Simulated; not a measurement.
Take Co in the hcp (Mg type) structure (space group P6_3/mmc, No. 194; a = 2.457 Å, c = 3.969 Å; ferromagnetic) as the base.

Calculations: PBEsol, PAW, 420 eV (scalar-relativistic without spin-orbit coupling).

For the base:

```
Property                  Value
-------------------  ----------
Lattice parameter a  4.644 bohr
c/a ratio                 1.615
```

The change: Cu takes the place of Co on all its sites, then cell and atoms are relaxed.

Tabulated Pauling electronegativity and covalent radius: Co 1.88, 1.26 Å; Cu 1.90, 1.32 Å.

Q: What happens to the lattice parameter a and c/a ratio?

A: The lattice parameter a rises by 0.1026 bohr, from 4.644 bohr to 4.746 bohr; the c/a ratio rises by 0.035 (1.615 → 1.650).

The magnetic state is the one reached from the starting moments; the real material's order can differ, and small cells can't hold many antiferromagnetic ones. Stability against distortions was not tested. For Cu in this form, whether it has been made was not checked. The base started in P-3m1 and relaxed to P6_3/mmc at this level. Spin-polarised in the final run: base; the other runs are not. This is not the structure that Cu has at room temperature and ambient pressure.
